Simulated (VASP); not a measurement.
**NaF: transverse stress against strain**

NaF (rock salt, Fm-3m, 12.407 Å³/atom and stress up to 0.12 GPa in the relaxed cell, cube axes along x, y and z) under an equal strain ε along x and y, with z held. PBEsol in VASP (plane waves, PAW), 600 eV, 12×12×12 Γ-centred mesh, Gaussian smearing 0.05 eV; ions are relaxed, or left where forces stay under 0.02 eV/Å, within the symmetry of each cell. Stress is positive for a compressed cell.

Here s stands for strain and y for stress zz.

```csv
strain (%),stress zz (GPa)
-1.50,0.55
-1.00,0.32
-0.50,0.10
0.00,-0.12
0.50,-0.33
1.00,-0.54
1.50,-0.75
3.00,?
```

The 7 complete rows are fitted with a straight line, y against s. Means: s 0, y -0.110. About the means, the sum of products is -3.0250 and the sum of squares of s is 7.0000; the slope is their ratio. Least squares gives y = -0.110 - 0.4321·s. Residuals (row less fit): 0.012, -0.002, -0.006, -0.010, -0.004, 0.002, 0.008; standard error 0.009 (degrees of freedom: 5). The slope gives the elastic constant 2C12 = 43.2 ± 0.3 GPa (± standard error of the fit, which holds the terms cut off).

### Question
Predict the withheld y at s = 3.00 from the fit, and compare with the calculation.

### Answer
y = -0.110 - 0.4321 × 3.0 = -1.406 GPa. The calculation gives -1.34 GPa, 0.066 GPa above the prediction (3.5 % of the range of y in the table). The row lies outside the fitted rows, so this is an extrapolation. From the scatter of the fitted rows alone, a prediction at this place has a standard error of 0.013 GPa, so the miss is 5.1 times that.

A polynomial of degree 2 through the 12 other runs of the series gives -1.34 there, so most of the miss is curvature that the fit leaves out. Rows are the converged runs of the series near zero and its far end, less any whose ions stayed unrelaxed beside relaxed ones; series whose fitted rows scatter by over a few per cent of the range, as at a crossing or softening among them, aren't shown in this form. Most that stay on the fit to the last digits aren't either.
